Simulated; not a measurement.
## Step by step: surface energy of the W(111) slab, the mean of its two faces

Subject: the surface energy of the W(111) slab, the mean of its two faces. Reaction: 16 W (bcc) → cell A.

A: a slab of W (bcc, Im-3m) cut along (111), 16 atoms, hexagonal cell of 4.50 Å (17.6 Å²), symmetry P-3m1, 13.2 Å thick under 17 Å of vacuum, in-plane vectors held at the crystal's; planes from bottom to top: W × 16; all atoms within 0.5 Å of the crystal's sites, so no reconstruction; spin state with PBE: run without spin.

The program with PAW potentials; structures come from PBE relaxations, nuclei static, no net charge. The program runs with its default PAW set. Other levels take these structures. The lattices are those relaxed with PBE, so at other levels the solids can be strained, which adds to the spread. A dispersion term (D3(BJ), or D4 for r2SCAN) was computed beside these levels and is taken off wherever the name lacks it. Spin-orbit coupling is left out.

Total energies of the cells in eV, at zero smearing width. They compare only within one column; the weights balance every element.

```tsv
cell	atoms	weight	PBE	PBEsol
A: W(111) slab	16	+1	-166149.43550	-164096.46057
W (bcc)	1	−16	-10384.82278	-10256.55347
```

PBE: (-166149.43550) − 16 × (-10384.82278) = 7.7290 eV; dividing by 2 × 17.556 Å² and converting at 16.022 J/m² per eV/Å² gives 3.53 J/m².

PBEsol: (-164096.46057) − 16 × (-10256.55347) = 8.3949 eV; dividing by 2 × 17.556 Å² and converting at 16.022 J/m² per eV/Å² gives 3.83 J/m².
